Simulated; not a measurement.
# Convergence series on CdF2 (Fm-3m, 3 atoms in the cell)

```
CdF2
1.0
    0.00000     2.74319     2.74319
    2.74319     0.00000     2.74319
    2.74319     2.74319     0.00000
Cd F
1 2
Direct
  0.00000   0.00000   0.00000
  0.25000   0.25000   0.25000
  0.75000   0.75000   0.75000
```

Method of the run: PBE0, default PAW files made with PBE (plane waves).

The starting cell comes from a database of computed structures (which also holds hypothetical and non-ambient phases and stackings), without a prior relaxation at this level. Its lattice was rescaled by a random factor within 2.5 % of one. In the base run, with a pressure of about -4 GPa the cell is away from its equilibrium volume at this level. The program's pressure includes its estimate of the finite-basis (Pulay) stress. Other meshes give a smaller gap than the base run's (7 7 7), so that gap is not converged in the mesh.

Held fixed: basis.ecutwfc = 420 eV; hamiltonian.xc = pbe0; hamiltonian.pseudopotentials = {kind: paw} (the program's default PAW files); scf.occupations.method = gaussian; scf.occupations.width = 0.01 eV.

ΔF is the free energy per atom less that of the last row (8 8 8).

| kpoints.mp_grid.grid | ΔF (meV/atom) | pressure (GPa) | gap on the mesh (eV) | k-points |
|---|---|---|---|---|
| 4 4 4 | 0.17 | -3.83 | 5.742 | 8 |
| 5 5 5 | -0.12 | -3.83 | 5.828 | 10 |
| 6 6 6 | 0.03 | -3.83 | 5.758 | 16 |
| 7 7 7 | -0.06 | -3.83 | 5.802 | 20 |
| 8 8 8 | 0.00 | -3.83 | 5.739 | 29 |

Pressure within 0.2 GPa of the last row: from kpoints.mp_grid.grid = 4 4 4 on, the coarsest one. The value it settles on is -3.8 GPa at this level of theory and with the other settings as held.

The gap is read on the k-point mesh of the run and can differ from the gap over the whole zone at this level.

Keys are those of the program.
